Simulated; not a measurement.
# Corundum Ga2O3 (metastable phase): band gap by level of theory

No measured gap is used here.

```json
[
 {"level (code)": "LDA", "value (eV)": "2.81 (indirect)", "cell (Å³/atom)": "9.61"},
 {"level (code)": "BLYP", "value (eV)": "(withheld)", "cell (Å³/atom)": "9.61"},
 {"level (code)": "PBE", "value (eV)": "2.88 (indirect)", "cell (Å³/atom)": "9.61"},
 {"level (code)": "PBEsol+SOC", "value (eV)": "2.80 (indirect)", "cell (Å³/atom)": "9.61"},
 {"level (code)": "PBE-D4", "value (eV)": "2.67", "cell (Å³/atom)": "9.82"},
 {"level (code)": "rVV10", "value (eV)": "2.17", "cell (Å³/atom)": "10.19"},
 {"level (code)": "r²SCAN+SOC", "value (eV)": "(withheld)", "cell (Å³/atom)": "9.61"},
 {"level (code)": "B3LYP (VWN-RPA form)", "value (eV)": "4.96 (indirect)", "cell (Å³/atom)": "9.61"},
 {"level (code)": "HSE06", "value (eV)": "4.65 (indirect)", "cell (Å³/atom)": "9.61"},
 {"level (code)": "HSE06+SOC", "value (eV)": "4.65 (indirect)", "cell (Å³/atom)": "9.61"},
 {"level (code)": "PBE0", "value (eV)": "(withheld)", "cell (Å³/atom)": "9.61"}
]
```

Q: Some entries are withheld; supply them.

A: 
- BLYP, value (eV): 2.97 (indirect)
- r²SCAN+SOC, value (eV): 3.58 (indirect)
- PBE0, value (eV): 5.36 (indirect)

Computed values are for a static lattice. Levels without +SOC have no spin–orbit coupling; where heavier elements are present it shifts gaps, mostly down, and can invert bands.  PBE-D4, rVV10: the gap is read on the k mesh or supercell of the run alone and can be too large. Values are at the measured cell (atoms relaxed with PBEsol); PBE-D4 at the level's own relaxed cell; rVV10 at the level's own equilibrium cell. Cutoffs and k meshes differ between the levels. The program's density-functional and Hartree–Fock values are scalar-relativistic unless marked +SOC, with PAW data made under PBE.
